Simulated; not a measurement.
ZrO2 (P4_2/nmc): band-edge transport data

Here is the system:

```xyz
6
Lattice="3.5845 0.0000 0.0000 0.0000 3.5845 0.0000 0.0000 0.0000 5.1772" Properties=species:S:1:pos:R:3 pbc="T T T"
Zr     0.0000     0.0000     0.0000
Zr     1.7922     1.7922     2.5886
O      0.0000     1.7922     1.5456
O      0.0000     1.7922     4.1342
O      1.7922     0.0000     1.0430
O      1.7922     0.0000     3.6316
```

Calculation: PBEsol, rigid bands (plane waves, PAW, scalar-relativistic). Cell: cell and atoms relaxed with PBEsol.

* **band gap**: 4.00 eV
* **electron conductivity mass (300 K, dilute)**: 0.62 (x), 0.62 (y), 2.2 (z) mₑ
* **hole conductivity mass (300 K, dilute)**: 4.1 (x), 4.1 (y), 0.84 (z) mₑ
* **effective density of states N_c (300 K)**: 2.2e19 cm⁻³
* **effective density of states N_v (300 K)**: 6.6e20 cm⁻³
* **density-of-states mass, electrons**: 0.92 mₑ
* **density-of-states mass, holes**: 8.8 mₑ
* **Seebeck coefficient, n-type 1e19 cm⁻³, 300 K**: -286 μV/K
* **best n-type power factor at 300 K for τ = 10 fs (best axis; densities from 1e16 to 1e21 cm⁻³ tried, whether or not they can be reached)**: 5.6 μW/(cm·K²) at 1e20 cm⁻³
* **Seebeck coefficient, p-type 1e19 cm⁻³, 300 K**: 595 μV/K

Rigid bands; masses and Seebeck coefficients take one relaxation time τ for all states and one kind of carrier; polarons and phonon drag are left out. Spin-orbit coupling is left out; where it splits the top of the valence band, N_v and the p-type Seebeck coefficient come out somewhat high without it.

ZrO2 (P4_2/nmc) is not the form stable at room temperature and pressure; it is a metastable, high-pressure, high- or low-temperature or hypothetical form.
